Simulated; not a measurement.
Base system: HfN in the rock salt structure (space group Fm-3m, No. 225; a = 4.548 Å; relaxed with 0.1 eV smearing). Axes: x, y, z lie along the cube axes.

All numbers come from Kohn–Sham DFT with the PBE functional, run with PAW and 420 eV plane waves, spin-orbit coupling left out, earlier PAW set.

Base values:

| Item | Value |
|---|---|
| Pressure | 0.0 GPa |

It is then changed as follows: tensor shear ε_yz = +3.42 % (engineering shear γ = 0.0684), atoms relaxed at fixed cell.

### Question
Estimate the effect on the pressure and energy relative to the base.

### Answer
The pressure (mean of the normal stresses, compression positive) goes from zero to 0.4 GPa; the energy rises by 20 meV/atom.

The cells carry an imposed strain or load. Stability against distortions was not tested. All final runs are without spin polarisation. An odd electron count without spin: HfN.
